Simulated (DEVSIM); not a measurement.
Device: Ti/ZrO2/n-GaSb capacitor, at 300 K.

| layer (left to right) | material | thickness (nm) | Nd (cm⁻³) |
|---|---|---|---|
| 1 | ZrO2 | 25.0 | - |
| 2 | GaSb | 3300 | 3.3e16 |

Metal gate on the left, work function 4.33 eV. Fixed charge at the semiconductor interface -3e11 cm⁻² (in units of +e); no interface traps.

This is a model device: material constants are rounded textbook-type values typed into the input, and sizes, dopings and lifetimes were drawn at random. Values at 300 K; Nc and Nv go as T^1.5, mobilities as T to minus their exponent, the gap by Varshni's rule with the affinity fixed.

| parameter | ZrO2 | GaSb |
|---|---|---|
| gap (eV) | 5.7 | 0.726 |
| affinity (eV) | 2.6 | 4.06 |
| permittivity | 25 | 15.7 |
| Nc (cm⁻³) | - | 2.1e17 |
| Nv (cm⁻³) | - | 1.8e19 |
| Varshni α (eV/K) | - | 0.00042 |
| Varshni β (K) | - | 140 |

Simulated with DEVSIM: 1D Poisson equation in equilibrium, Boltzmann statistics, complete ionisation; no quantum confinement or tunnelling. Metal contacts follow the ideal Schottky-Mott rule: no Fermi-level pinning, no interface dipoles.

Base results: flat-band voltage (V) 0.28; minimum of the low-frequency capacitance (μF/cm²) 0.0891; capacitance of the dielectric stack (μF/cm²) 0.885; threshold voltage (band bending 2φF) (V) -0.34.

**Question.** What follows from this one change: ZrO2 thickness 0.025 → 0.021 μm?

**Answer.** flat-band voltage little changed (0.27 V); minimum of the low-frequency capacitance little changed (0.0908 μF/cm²); capacitance of the dielectric stack 0.885 → 1.05 μF/cm²; threshold voltage (band bending 2φF) little changed (-0.33 V).

**Question.** What follows from this one change: temperature 300 → 500 K?

**Answer.** flat-band voltage 0.28 → 0.21 V; minimum of the low-frequency capacitance 0.0891 → 0.163 μF/cm²; capacitance of the dielectric stack little changed (0.885 μF/cm²); threshold voltage (band bending 2φF) -0.34 → -0.09 V.
